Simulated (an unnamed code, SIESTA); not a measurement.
An unnamed-code input for a self-consistent single point of TiPt3 (Pm-3m, 4 atoms in the cell) (DFT, PBEsol, plane waves, PAW files made with PBE):

Unnamed-code input:
```yaml
# TiPt3
crystal:
  lattice:
    - [3.924530, 0.000000, 0.000000]
    - [0.000000, 3.924530, 0.000000]
    - [0.000000, 0.000000, 3.924530]
  atoms:
    - { symbol: Ti, position_ang: [0.000000, 0.000000, 0.000000] }
    - { symbol: Pt, position_ang: [1.962265, 1.962265, 0.000000] }
    - { symbol: Pt, position_ang: [0.000000, 1.962265, 1.962265] }
    - { symbol: Pt, position_ang: [1.962265, 0.000000, 1.962265] }
basis:
  ecutwfc: 30.9 Ry
kpoints:
  mp_grid:
    grid: [6, 6, 6]
hamiltonian:
  xc: pbesol
  pseudopotentials:
    paw: { folder: ./paw }
    kind: paw
scf:
  occupations:
    method: gaussian
    width: 0.0073 Ry
output:
  forces: true
  eigenvalues: true
  stress: true
```

Write the same calculation as an input for SIESTA.

This is the input that was run; spellings and numerical settings could be chosen otherwise.

```
# files in the folder: Ti.psml Pt.psml (PseudoDojo PBEsol standard)
SystemName  TiPt3
SystemLabel TiPt3

NumberOfAtoms                4
NumberOfSpecies              2
%block ChemicalSpeciesLabel
  1 22 Ti
  2 78 Pt
%endblock ChemicalSpeciesLabel
LatticeConstant              1.0 Ang
%block LatticeVectors
     3.924530000    0.000000000    0.000000000
     0.000000000    3.924530000    0.000000000
     0.000000000    0.000000000    3.924530000
%endblock LatticeVectors
AtomicCoordinatesFormat      ScaledCartesian
%block AtomicCoordinatesAndAtomicSpecies
     0.000000000    0.000000000    0.000000000  1
     1.962265000    1.962265000    0.000000000  2
     0.000000000    1.962265000    1.962265000  2
     1.962265000    0.000000000    1.962265000  2
%endblock AtomicCoordinatesAndAtomicSpecies

XC.functional                GGA
XC.authors                   PBEsol
PAO.BasisSize                DZP
PAO.EnergyShift              0.01 Ry
MeshCutoff                   350 Ry
%block kgrid.MonkhorstPack
    6   0   0  0.0
    0   6   0  0.0
    0   0   6  0.0
%endblock kgrid.MonkhorstPack
OccupationFunction           MP
OccupationMPOrder            0
ElectronicTemperature        100.0 meV

MaxSCFIterations             150
SCF.Mixer.Method             Pulay
SCF.Mixer.Weight             0.1
SCF.Mixer.History            6
SCF.DM.Tolerance             1.0E-04
Diag.ParallelOverK           true
WriteForces                  true
Charge.Mulliken              end
```

Basis, cutoffs, solver keys and any potentials are the target program's own. This input uses DFT, GGA PBEsol, numerical atomic orbitals DZP, PseudoDojo PBEsol standard norm-conserving potentials (rewritten from UPF to PSML). The width in Ry is rounded to four decimals. Both were run: pressure -5.05 GPa in the unnamed code and -7.80 in SIESTA. The unnamed code's pressure is the one without its finite-basis correction.

On the unnamed code: the starting cell comes from a database of computed structures (which also holds hypothetical and non-ambient phases and stackings), without a prior relaxation at this level. Spin polarisation is off. With a pressure of about -5 GPa the cell is away from its equilibrium volume at this level.

On SIESTA: the starting cell comes from a database of computed structures (which also holds hypothetical and non-ambient phases and stackings), without a prior relaxation at this level. Spin polarisation is off. Values carry the incompleteness of an atom-centred basis. With a pressure of about -8 GPa the cell is away from its equilibrium volume at this level.
